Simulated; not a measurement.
Starting geometry of a relaxation of a model of amorphous W24O72, as a machine-learned potential (CHGNet) left it. It is a model cell: composition and starting density were chosen by hand, and all elements were melted together.

```xyz
96
Lattice="11.6357 0.0000 0.0000 0.0000 11.6357 0.0000 0.0000 0.0000 11.6357" Properties=species:S:1:pos:R:3 pbc="T T T"
W      5.0655     5.1903     0.3064
W      3.1169     1.1728     6.4416
W      1.4756     1.2949    11.1956
W      1.5201    10.3030     4.4694
W      7.0863     7.4448    11.4218
W      0.1865     2.1941     4.6823
W      3.0309     3.9948     8.9570
W     10.5751     6.3086    10.5929
W      3.4038    10.0218     9.9148
W      4.0976     7.1499     8.0292
W      6.4883     2.1940     5.3905
W     11.0970     8.4335     2.0932
W      7.2281     5.4820     4.3919
W     11.5802     4.0229     1.4809
W      1.9082     7.2008     4.9475
W     11.3099     0.6639     7.8903
W      8.6651    10.4841     6.1641
W      9.0757     0.6295     3.1431
W      6.3644     2.7690     1.6943
W     10.9468     9.9847    10.3958
W      6.1617     0.2828     8.5127
W     10.8586     5.7330     4.6392
W      7.3384     9.0553     3.0968
W      2.2964     7.5811    11.4384
O      7.4935     7.2198     3.7503
O      1.3881     4.9518     1.3685
O     10.6414     6.9948     1.0682
O      2.0156     2.2850     5.2562
O      9.6744    11.0657     4.6652
O      6.4712     1.7749     7.2740
O      7.4745     9.5817     4.9991
O      2.9941    11.2976     5.1965
O      3.0717     7.3085     6.4176
O      5.6154     9.1804     2.9700
O      4.7224     4.0033     1.7271
O      5.1169    10.7906     9.7314
O     11.5772    10.5592     8.6368
O     11.5500     4.1448     5.1929
O      6.6668     3.9362     0.2157
O      0.5686     9.8705     2.9421
O      2.5745     0.0149    10.0189
O      2.5197     5.7898     4.1624
O     10.4861     4.6880     0.0828
O      5.7620     7.5844     7.8478
O      5.6056     1.4000     0.9549
O      0.5246     2.8205     2.9364
O      8.0773     1.9417     2.1440
O      7.7008     8.4762     1.2851
O      6.6715     8.7882    10.4076
O      5.5696     5.6459     4.9049
O     10.7866     9.5678     0.6593
O      1.4444     8.0523     1.3350
O      7.0774     1.0283     9.7827
O      1.5550     0.5213     7.3293
O      2.4917     1.0798     0.9459
O      7.8452    10.8750     2.6688
O      0.2466     2.5286     0.3395
O      9.5365     9.1112     6.7508
O      2.6513     8.7277     4.0694
O     10.6434     8.1555     9.9813
O      5.9813     2.4830     3.5950
O      9.6108     8.7156     3.0765
O      5.9977     6.1277    10.4732
O      4.6193     1.8222     5.4795
O      7.2834     4.5766     2.8509
O     11.2693     1.9919     6.5070
O      3.7930     9.0199    11.4624
O     10.5686     4.9583     2.9142
O      0.8932     6.4965    10.8006
O      1.5817     4.8987     8.6922
O      3.2080     2.7706     7.5587
O      0.3685     6.5572     5.9753
O      0.7782     9.3995     5.7908
O      4.0837     4.3205    10.5322
O      7.5928     0.8016     5.0234
O      4.3072     0.3459     7.6463
O      5.9715     6.5888     1.2395
O     11.3244     1.6776     9.3216
O     10.3556     0.3363     2.0228
O      0.5369     0.3515     4.4202
O      4.2002     5.2507     7.9627
O     10.4780     5.4839     9.0757
O      8.6639     6.6480    10.8541
O      7.4312     3.7880     5.5572
O      3.4838     6.3119     0.5438
O      1.5914     9.1391    10.3693
O      3.3224     7.0524     9.7189
O      9.5654     0.2102     7.3336
O      7.1941    10.7172     7.5559
O      0.1920     7.2033     3.6595
O      2.2679     2.6082    10.0718
O      0.2632    11.5067    11.1915
O      9.9594     2.0528     4.1746
O      9.3590    10.6463    10.1956
O      3.4603     9.1631     8.2844
O      9.1621     5.8316     5.2665
```

Method: PBE, scalar-relativistic without spin-orbit coupling (plane waves to 420 eV, PAW). Sampling: the zone centre alone; Fermi-Dirac width 0.02 eV; no spin polarisation. The cell is held.

Cut-offs for bonds: W-W 3.04 Å, W-O 2.56 Å, O-O 1.58 Å. Two cations that share two anions don't count as bonded, nor two that share one unless they lie closer than W-W 2.95 Å.

What does the relaxation do?

The energy falls by 23 meV/atom in 23 steps, and the largest force component goes from 1.51 to 0.027 eV/Å. The run converged. Stress components of up to 3.0 GPa stay. Mean coordination at one set of cut-offs (metal atoms count anions alone where O, N, F or Cl are present): W 5.46 to 5.38, O 1.82 to 1.79. A later run seeded with moments lost them.

Which 6 atoms move most, and how (Å, apart from the cell's own change and a common shift)?


```tsv
atom	dx	dy	dz
O73	-0.39	0.97	0.05
O80	0.24	0.30	-0.50
O71	0.09	-0.38	0.46
O58	0.04	-0.27	-0.50
O55	-0.11	-0.43	0.33
O59	-0.27	0.15	0.44
```
